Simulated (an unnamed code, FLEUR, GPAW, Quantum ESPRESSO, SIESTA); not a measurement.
## CsCaH3 (Pm-3m, 5 atoms in the cell) computed with different codes at matched settings

Self-consistent single point.

```
CsCaH3
1.0
    4.62119     0.00000     0.00000
    0.00000     4.62119     0.00000
    0.00000     0.00000     4.62119
Cs Ca H
1 1 3
Direct
  0.00000   0.00000   0.00000
  0.50000   0.50000   0.50000
  0.50000   0.00000   0.50000
  0.00000   0.50000   0.50000
  0.50000   0.50000   0.00000
```

Shared settings, as the unnamed code writes them: kpoints.mp_grid.grid = 3 3 3; scf.occupations.method = fermi_dirac; scf.occupations.width = 0.0007 Ry. Potentials and cutoffs stand in the table.

```
code                                                                                                                                      model  pressure (GPa)  gap on the mesh (eV)           cutoff
----------------  -----------------------------------------------------------------------------------------------------------------------------  --------------  --------------------  ---------------
SIESTA            GGA PBEsol, numerical atomic orbitals DZP, PseudoDojo PBEsol standard norm-conserving potentials (rewritten from UPF to PSML)            1.60                 5.040      grid 400 Ry
Quantum ESPRESSO                                                          PBEsol, PseudoDojo standard norm-conserving (PBESOL) pseudopotentials           -1.28                 3.825            75 Ry
GPAW                                                                                      PBEsol, GPAW PAW datasets PBEsol (made by gpaw-setup)           -1.15                 3.833           800 eV
unnamed                                                                                                 PBEsol, default PAW files made with PBE           -1.30                 3.824          30.9 Ry
FLEUR                                                                           PBEsol, all-electron FLAPW (FLEUR), scalar-relativistic valence               –                 3.824  Kmax 4.7 1/bohr
```

A dash marks a value that a program does not give, or that is left out as unsure.

Gaps are read on the mesh. Another mesh or the band path gives a smaller gap, so these values are not converged in the mesh.

The spread over the programs that give each value: pressure within 2.90 GPa; gap on the mesh within 1.216 eV.

SIESTA uses small atom-centred bases, whose incompleteness enters pressures, forces and empty levels differently from a plane-wave cutoff. FLEUR treats all electrons, but the usual bases taken here (sphere radii, linearisation, local orbitals, empty states) were not tested for convergence, so the values are no reference for the others. The unnamed code's pressure is given at a fixed set of plane waves, as the other plane-wave codes print theirs; with its correction for the finite basis it is -1.25 GPa. In the pressure, SIESTA (by 2.89) lies more than 1 GPa from the median of the plane-wave programs. In the gap, SIESTA (by 1.215) lies more than 0.12 eV from the median of the plane-wave programs.

On the base mesh (6 6 6) the same programs gave: the unnamed code pressure -1.25 GPa, gap on the mesh 2.953 eV; Quantum ESPRESSO pressure -1.24 GPa, gap on the mesh 2.954 eV; GPAW pressure -1.10 GPa, gap on the mesh 2.964 eV; FLEUR gap on the mesh 2.953 eV; SIESTA pressure 1.61 GPa, gap on the mesh 4.389 eV.

The values differ from the base mesh's, so the mesh still matters here: the table compares the programs at equal settings.

The starting cell comes from a database of computed structures (which also holds hypothetical and non-ambient phases and stackings), without a prior relaxation at this level.

Left out of this page: ABINIT (with a known weakness of the program); CP2K (on another mesh).

Keys are those of the unnamed code.
